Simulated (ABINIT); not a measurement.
## Input and output of a self-consistent single point for MgSnN2 (P1, 16 atoms in the cell) (ABINIT)

Level of theory: revPBE, norm-conserving pseudopotentials (PseudoDojo nc-sr-05 PBE standard, files made for PBE) (plane waves; ABINIT 10.0.3).

This input was run:

```
# MgSnN2, PseudoDojo nc-sr-05 PBE standard
pp_dirpath "./"
pseudos "Mg.upf, Sn.upf, N.upf"
acell 3*1.0
rprim
        11.1786181984    0.0000000000    0.0000000000
         0.0000000000   13.0084211077    0.0000000000
         0.0000000000    0.0000000000   10.3557180602
natom 16
ntypat 3
znucl 12 50 7
typat 1 1 1 1 2 2 2 2 3 3 3 3 3 3 3 3
xred
         0.5845060000    0.8656920000    0.9865900000
         0.4096970000    0.1191510000    0.4936440000
         0.9221960000    0.3705760000    0.5022190000
         0.0730050000    0.6197830000    0.0053860000
         0.5771630000    0.3754810000    0.9769050000
         0.4258370000    0.6285490000    0.4877010000
         0.9203830000    0.8894680000    0.4863040000
         0.0761050000    0.1292480000    0.0054250000
         0.5956600000    0.3881420000    0.3853160000
         0.4381620000    0.5954260000    0.8697110000
         0.9027660000    0.8941050000    0.8706530000
         0.0895470000    0.1259670000    0.4027960000
         0.5739830000    0.8757790000    0.3666150000
         0.4286410000    0.1291850000    0.8691340000
         0.9149990000    0.3720020000    0.8846280000
         0.0673490000    0.6214460000    0.3709740000
ecut 42
ixc 14
occopt 7
tsmear 0.01 eV
nband 84
kptopt 1
ngkpt 3 2 3
nshiftk 1
shiftk 0 0 0
nstep 80
tolvrs 1.0e-12
prtwf 0
prtden 0
enunit 1
```

Log, with long lists cut:

```
 Symmetries : space group P1 (#  1); Bravais aP (primitive triclinic)

 -outvars: echo values of preprocessed input variables --------
            acell      1.0000000000E+00  1.0000000000E+00  1.0000000000E+00 Bohr
             ecut      4.20000000E+01 Hartree
           enunit           1
              ixc          14
         kptrlatt        3    0    0      0    2    0      0    0    3
          kptrlen      2.60168422E+01
            natom          16
            nband          84
            ngfft          72      80      64
             nkpt          10
            nstep          80
             nsym           1
           ntypat           3
           occopt           7
            rprim      1.1178618198E+01  0.0000000000E+00  0.0000000000E+00
                       0.0000000000E+00  1.3008421108E+01  0.0000000000E+00
                       0.0000000000E+00  0.0000000000E+00  1.0355718060E+01
          spgroup           1
           tolvrs      1.00000000E-12
           tsmear      3.67493254E-04 Hartree
            typat      1  1  1  1  2  2  2  2  3  3  3  3  3  3  3  3
             xred      5.8450600000E-01  8.6569200000E-01  9.8659000000E-01
                       4.0969700000E-01  1.1915100000E-01  4.9364400000E-01
                       9.2219600000E-01  3.7057600000E-01  5.0221900000E-01
                       7.3005000000E-02  6.1978300000E-01  5.3860000000E-03
                       5.7716300000E-01  3.7548100000E-01  9.7690500000E-01
                       4.2583700000E-01  6.2854900000E-01  4.8770100000E-01
                       9.2038300000E-01  8.8946800000E-01  4.8630400000E-01
                       7.6105000000E-02  1.2924800000E-01  5.4250000000E-03
                       5.9566000000E-01  3.8814200000E-01  3.8531600000E-01
                       4.3816200000E-01  5.9542600000E-01  8.6971100000E-01
                       9.0276600000E-01  8.9410500000E-01  8.7065300000E-01
   [... lines left out ...]

 Exchange-correlation functional for the present dataset will be:
  GGA: revPBE functional - ixc=14
 Citation for XC functional:
  Zhang and Yang, PRL 80, 890 (1998)

 Real(R)+Recip(G) space primitive vectors, cartesian coordinates (Bohr,Bohr^-1):
 R(1)= 11.1786182  0.0000000  0.0000000  G(1)=  0.0894565  0.0000000  0.0000000
 R(2)=  0.0000000 13.0084211  0.0000000  G(2)=  0.0000000  0.0768733  0.0000000
 R(3)=  0.0000000  0.0000000 10.3557181  G(3)=  0.0000000  0.0000000  0.0965650
 Unit cell volume ucvol=  1.5058889E+03 bohr^3
 Angles (23,13,12)=  9.00000000E+01  9.00000000E+01  9.00000000E+01 degrees

 getcut: wavevector=  0.0000  0.0000  0.0000  ngfft=  72  80  64
         ecut(hartree)=     42.000   => boxcut(ratio)=   2.10802

12 -101130 1 -1 1510                          pspcod,pspxc,lmax,lloc,mmax
     nproj     2     2     0     0

12 -101130 3 -1 1640                          pspcod,pspxc,lmax,lloc,mmax
     nproj     2     2     2     2

12 -101130 1 -1 1058                          pspcod,pspxc,lmax,lloc,mmax
     nproj     2     2     0     0

   4.07117969E+04                                ecore*ucvol(ha*bohr**3)

_setup2: Arith. and geom. avg. npw (full set) are   19573.389   19573.381
--- !BeginCycle
solver: {iscf: 7, nstep: 80, nline: 4, wfoptalg: 0, }
tolerances: {tolvrs: 1.00E-12, }
...

     iter   Etot(hartree)      deltaE(h)  residm     vres2
 ETOT  1  -633.47903223767    -6.335E+02 2.275E-01 6.285E+03
 ETOT  2  -635.17370035966    -1.695E+00 1.741E-02 5.039E+03
 ETOT  3  -636.36966640636    -1.196E+00 1.191E-02 8.801E+01
 ETOT  4  -636.38289910433    -1.323E-02 9.507E-03 1.855E+01
 ETOT  5  -636.38422550694    -1.326E-03 2.545E-03 6.418E+00
 ETOT  6  -636.38503031444    -8.048E-04 3.331E-03 3.578E-01
   [... 13 lines left out ...]
 ETOT 20  -636.38505771968     2.365E-11 7.941E-05 1.006E-10
 ETOT 21  -636.38505771970    -1.728E-11 4.083E-05 1.198E-11
 ETOT 22  -636.38505771970     5.798E-12 5.753E-05 4.121E-12
 ETOT 23  -636.38505771970    -3.752E-12 2.895E-05 1.391E-12
 ETOT 24  -636.38505771971    -9.436E-12 4.107E-05 2.145E-13
 At SCF step   24       vres2   =  2.15E-13 < tolvrs=  1.00E-12 =>converged.

 Cartesian components of stress tensor (hartree/bohr^3)
  sigma(1 1)= -2.09666900E-04  sigma(3 2)=  7.64269829E-05
  sigma(2 2)= -4.85206935E-04  sigma(3 1)= -1.09420699E-05
  sigma(3 3)= -1.50817825E-04  sigma(2 1)=  4.65622075E-05

 ----iterations are completed or convergence reached----

 reduced coordinates (array xred) for   16 atoms
       0.584506000000      0.865692000000      0.986590000000
       0.409697000000      0.119151000000      0.493644000000
       0.922196000000      0.370576000000      0.502219000000
       0.073005000000      0.619783000000      0.005386000000
       0.577163000000      0.375481000000      0.976905000000
       0.425837000000      0.628549000000      0.487701000000
       0.920383000000      0.889468000000      0.486304000000
       0.076105000000      0.129248000000      0.005425000000
       0.595660000000      0.388142000000      0.385316000000
       0.438162000000      0.595426000000      0.869711000000
       0.902766000000      0.894105000000      0.870653000000
       0.089547000000      0.125967000000      0.402796000000
       0.573983000000      0.875779000000      0.366615000000
       0.428641000000      0.129185000000      0.869134000000
       0.914999000000      0.372002000000      0.884628000000
       0.067349000000      0.621446000000      0.370974000000
 cartesian forces (eV/Angstrom) at end:
    1     -0.79068964403679     0.24511825559380     0.01466798882644
    2      1.40377759672192     0.80256109224905     0.02388331242831
    3     -0.20594411019346     0.61513363863315     0.17078621444656
    4      0.30574593137914     0.44520895660930    -1.05581162050696
    5      3.13791913052688    -4.12716754371572     3.49029021829102
    6     -1.42531076606203    -0.60084170724018     0.19528082322823
    7     -1.48290479225762    -2.47949572459350     0.82536285951766
    8      1.49978814165017     0.04815449980217    -0.25133115236319
    9     -0.70303895181730    -1.27499870953058    -1.35301594422703
   10     -3.43007025543494     6.09336037886768    -1.63217058398318
   [... lines left out ...]
 Fermi (or HOMO) energy (eV) =   3.32913   Average Vxc (eV)= -10.44524
   [... lines left out ...]
  -9.18442   -9.03956   -8.88591   -8.63131   -3.49213   -2.95336   -2.08404   -1.15106
  -1.06911   -0.91422   -0.59206   -0.15912   -0.03688    0.13509    0.91032    1.05814
   1.20384    1.43353    1.62472    1.79444    1.88272    2.10804    2.45035    2.64495
   2.73214    3.11867    3.14527    3.28166    4.35634    6.65186    7.29833    8.00396
   8.29346    8.60328    8.83568    9.07871    9.53011    9.59974   10.29157   10.82905
  11.06626   11.15049   11.53004   11.66138
 prteigrs : prtvol=0 or 1, do not print more k-points.

--- !EnergyTerms
comment             : Components of total free energy in Hartree
kinetic             :  3.82869764089803E+02
hartree             :  1.69577007263117E+02
xc                  : -1.45469560819998E+02
Ewald energy        : -3.85082929721764E+02
psp_core            :  2.70350603273687E+01
local_psp           : -4.46671440926785E+02
non_local_psp       : -2.38642957931450E+02
internal            : -6.36385057719709E+02
'-kT*entropy'       : -1.88613978857777E-15
total_energy        : -6.36385057719709E+02
total_energy_eV     : -1.73169180883793E+04
band_energy         : -8.27352577612669E+01
...

-Cartesian components of stress tensor (GPa)         [Pressure=  8.2937E+00 GPa]
- sigma(1 1)= -6.16861213E+00  sigma(3 2)=  2.24855909E+00
- sigma(2 2)= -1.42752785E+01  sigma(3 1)= -3.21926755E-01
- sigma(3 3)= -4.43721285E+00  sigma(2 1)=  1.36990721E+00

 Calculation completed.
```

The run converged in 24 iterations.

The starting cell comes from a database of computed structures (which also holds hypothetical and non-ambient phases and stackings), without a prior relaxation at this level. Its atoms were displaced at random from the sites of space group no. 33. The potentials were made for another functional than the one used. The pressure of about 8 GPa is that of the displaced geometry, so it doesn't tell by itself how far the cell is from its equilibrium volume at this level. Forces in this geometry exceed 1 eV/Å.

Cost on one core of a shared machine: roughly 50 min.
